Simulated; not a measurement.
A geometry from early in the relaxation of a 2x2 cell of the 1x1 (100) surface of Ti3AlC (cut with top plane C + 2 Ti), relaxed from a rattled start.

```xyz
52
Lattice="8.3580 0.0000 0.0000 0.0000 8.3580 0.0000 0.0000 0.0000 27.5000" Properties=species:S:1:pos:R:3 pbc="T T T"
C      2.0895     2.0895     9.4135
C      2.0895     6.2685     9.4135
C      6.2685     2.0895     9.4135
C      6.2685     6.2685     9.4135
Ti     0.0000     2.0895     9.7305
Ti     0.0000     6.2685     9.7305
Ti     4.1790     2.0895     9.7305
Ti     4.1790     6.2685     9.7305
Ti     2.0895     0.0000     9.7305
Ti     2.0895     4.1790     9.7305
Ti     6.2685     0.0000     9.7305
Ti     6.2685     4.1790     9.7305
Al     0.0000     0.0000    11.6632
Al     0.0000     4.1790    11.6632
Al     4.1790     0.0000    11.6632
Al     4.1790     4.1790    11.6632
Ti     2.0895     2.0895    11.6608
Ti     2.0895     6.2685    11.6608
Ti     6.2685     2.0895    11.6608
Ti     6.2685     6.2685    11.6608
C      2.0922     2.1031    13.7009
C      2.0341     6.2785    13.7267
C      6.2803     2.1275    13.6676
C      6.2812     6.3297    13.7351
Ti    -0.0405     2.1271    13.7627
Ti     0.0448     6.2512    13.6759
Ti     4.1735     2.0672    13.7888
Ti     4.1887     6.1870    13.6902
Ti     2.1337     0.0340    13.7180
Ti     2.0894     4.2013    13.7734
Ti     6.3123     0.0128    13.7453
Ti     6.2556     4.2318    13.6375
Al    -0.0069     0.0016    15.7655
Al     0.0166     4.1464    15.8799
Al     4.1727     0.0335    15.8977
Al     4.1981     4.1352    15.7611
Ti     2.1772     2.0839    15.8048
Ti     2.0967     6.2589    15.8818
Ti     6.2702     2.0902    15.8035
Ti     6.2920     6.2168    15.8725
C      2.1657     2.0133    17.9632
C      2.1203     6.3959    18.0365
C      6.2060     2.1189    18.0445
C      6.2432     6.2511    18.1131
Ti    -0.0203     2.1034    17.7606
Ti    -0.0422     6.2525    17.7219
Ti     4.1793     2.0333    17.7148
Ti     4.2519     6.2658    17.7667
Ti     2.1151    -0.0210    17.7580
Ti     2.1108     4.1931    17.7115
Ti     6.3102    -0.0295    17.7166
Ti     6.2235     4.1595    17.8508
```

Model: 52-atom slab, 8.7 Å thick at the start (thin: gaps and levels are the slab's own), 4x4x1 mesh, Fermi-Dirac 0.1 eV, dipole correction, one frame; no symmetry held; no spin, no spin-orbit, no U.

Question: Which of the free atoms feel forces over three tenths of the largest in PBE run with an electronic-structure code, and what are they? Held atoms (counted from 1): 1, 2, 3, 4, 5, 6, 7, 8, 9, 10, 11, 12, 13, 14, 15, 16, 17, 18, 19, 20.

Answer: 

```
atom  Fx (eV/Å)     Fy     Fz
----  ---------  -----  -----
C42       -0.13  -1.81   0.41
C22        1.41   0.23   0.70
C41       -1.06   0.93   0.69
Ti26      -1.34   0.03   0.48
C23       -0.55  -0.18   1.15
Ti38       0.05  -0.10  -1.25
Ti25       1.07  -0.03  -0.10
C43        0.83  -0.64   0.18
Ti48      -1.06   0.00  -0.05
Al35       0.31  -0.60  -0.78
Ti40      -0.11   0.08  -0.97
Ti28      -0.38   0.69   0.38
Ti49      -0.46   0.67  -0.05
Ti37      -0.72   0.14  -0.29
C24        0.13  -0.52   0.55
Ti32       0.17  -0.42   0.54
Ti46       0.64   0.07   0.29
Ti29      -0.18  -0.64   0.22
C21       -0.38   0.19   0.52
Ti27       0.43   0.16  -0.44
Al36       0.07   0.47   0.41
Ti47       0.35   0.47   0.19
C44        0.57   0.03   0.16
```
